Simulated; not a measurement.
We look at the formation energy of BP (CsCl type, Pm-3m) from the elements. Reaction: B (R-3m) + P (black phosphorus) → BP (CsCl type). A negative value means that the right-hand side lies lower. The value is per atom of the solid.

BP (CsCl type, Pm-3m), 2 atoms in the cell; this is a structure built by hand that this text hasn't matched to a measured one, k-point mesh 14×14×14 on the run's own vectors.
```yaml
crystal:
  lattice:
    - [2.67335, 0.00000, 0.00000]
    - [0.00000, 2.67335, 0.00000]
    - [0.00000, 0.00000, 2.67335]
  atoms:
    - { symbol: B, position: [0.00000, 0.00000, 0.00000] }
    - { symbol: P, position: [0.50000, 0.50000, 0.50000] }
```

B (R-3m), 12 atoms in the cell, k-point mesh 8×8×8 on the run's own vectors. Conventional cell: a = b = 4.861 Å, c = 12.462 Å, α = β = 90.00°, γ = 120.00°.

P (black phosphorus, Cmce), 4 atoms in the cell, k-point mesh 10×8×10 on the run's own vectors. Conventional cell: a = 3.3227 Å, b = 10.1944 Å, c = 4.1607 Å, α = β = γ = 90.00°.

Plane-wave PAW calculations with the program, its default PAW set, cutoff 420 eV, 500 eV for r2SCAN. The structures are at rest with PBE+D3(BJ); other levels are single points on them. Neutral cells; Fermi-Dirac smearing of at most 0.05 eV in the solids, energies taken to zero width. The lattices are those relaxed with PBE+D3(BJ), so at other levels the solids can be strained, which adds to the spread. A dispersion term (D3(BJ), or D4 for r2SCAN) was computed beside these levels and is taken off wherever the name lacks it. Nuclei at rest; no vibrational terms. No structure search was made; lower ones may exist.

Question: Give the value at the level r2SCAN+D4.

Answer: 1.57 eV/atom, for B (R-3m) + P (black phosphorus) → BP (CsCl type).

Question: List the value at the remaining levels and say how far they part.

Answer: 
| Level | value (eV/atom) | less r2SCAN+D4 |
|---|---|---|
| PBE | 1.40 | -0.17 |
| PBE+D3(BJ) | 1.32 | -0.25 |

The levels shown span 0.25 eV/atom, from PBE+D3(BJ) (1.32) to r2SCAN+D4 (1.57).
